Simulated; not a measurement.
Consider Ge₂Sb₂Te₅ in the Petrov stacking (Ge layers next to the van der Waals gap, Sb layers inside the block; space group P-3m1, No. 164; a = 4.234 Å, c = 17.436 Å). The Kooi stacking, with Ge and Sb layers exchanged, is usually found lower in energy. Axes: x lies along a and z along c of the hexagonal cell.

(Cell as relaxed with PBE-D3(BJ).)

Levels (PAW, earlier PAW set): PBE-D3(BJ) (420 eV, scalar-relativistic without spin-orbit coupling); r2SCAN+rVV10 (500 eV, no SOC).

Each level relaxes its own structure.

```tsv
base	PBE-D3(BJ)	r2SCAN+rVV10
volume per atom	30.08 Å³	30.23 Å³
lattice parameter a	4.234 Å	4.214 Å
band gap	zero	zero
```

Perturbation: uniaxial strain ε_zz = −5.91 %, all other strain components held at zero; the atoms relax in the strained cell.

| quantity | PBE-D3(BJ) | r2SCAN+rVV10 |
|---|---|---|
| energy relative to the base (free energy F) | +13 meV/atom | ? |
| pressure (mean of the normal stresses, compression positive) | 1.2 GPa | ? |
| largest internal atomic displacement | 0.170 Å | ? |
| shortest interatomic distance | 2.813 Å | ? |
| band gap | zero | ? |

**Question.** Predict the r2SCAN+rVV10 column.

**Answer.** 
- energy relative to the base (free energy F), r2SCAN+rVV10: +15 meV/atom
- pressure (mean of the normal stresses, compression positive), r2SCAN+rVV10: 2.1 GPa
- largest internal atomic displacement, r2SCAN+rVV10: 0.140 Å
- shortest interatomic distance, r2SCAN+rVV10: 2.797 Å
- band gap, r2SCAN+rVV10: zero

PBE-D3(BJ)'s energy relative to the base lies 1.9 meV/atom below r2SCAN+rVV10's; PBE-D3(BJ)'s pressure lies 0.9 GPa below r2SCAN+rVV10's; PBE-D3(BJ)'s largest internal atomic displacement lies 0.0308 Å above r2SCAN+rVV10's; PBE-D3(BJ)'s shortest interatomic distance lies 0.0165 Å above r2SCAN+rVV10's (0.6 %); the two agree on the band gap. Neither level is exact; r2SCAN+rVV10 is the comparison here, not a measurement.

Spin-orbit coupling, missing from the scalar runs, can matter with Sb and Te. No phonon test of stability was made. The final runs are not spin-polarised. The program warned that a D3 coordination switch lies within reach, so dispersion energies are less smooth here. The zero gap belongs to this stacking at these levels and need not hold for other layer orders of Ge2Sb2Te5; semilocal functionals also tend to underestimate gaps.
